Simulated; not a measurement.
ZrSe2, response to strain

Take ZrSe2 in the CdI2 type structure (space group P-3m1, No. 164; layered, stacked along the Cartesian z axis; relaxed with 0.1 eV smearing) as the base.

```yaml
crystal:
  lattice:
    - [3.65982, 0.00000, 0.00000]
    - [-1.82991, 3.16950, 0.00000]
    - [0.00000, 0.00000, 5.84124]
  atoms:
    - { symbol: Zr, position: [0.00000, 0.00000, 0.00000] }
    - { symbol: Se, position: [0.33333, 0.66667, 0.27535] }
    - { symbol: Se, position: [0.66667, 0.33333, 0.72465] }
```

Strains are applied to the cell and any free atomic positions relax.

The values are results of PBEsol-D3(BJ) (plane waves to 420 eV, PAW, no SOC), not measurements.

Candidates:
(a) isotropic strain −0.50 %
(b) isotropic strain −3.00 %
(c) isotropic strain −1.00 %
(d) isotropic strain +2.00 %

Notes on the quantities. energy relative to the base: free energy F.

**Question.** Order them by energy relative to the base, highest first.

**Answer.** (b) isotropic strain −3.00 % (+31 meV/atom), (d) isotropic strain +2.00 % (+11 meV/atom), (c) isotropic strain −1.00 % (+3.1 meV/atom), (a) isotropic strain −0.50 % (+0.8 meV/atom)

Stability against distortions was not tested. The final runs are not spin-polarised.

The program is a quantum-chemistry and plane-wave code.
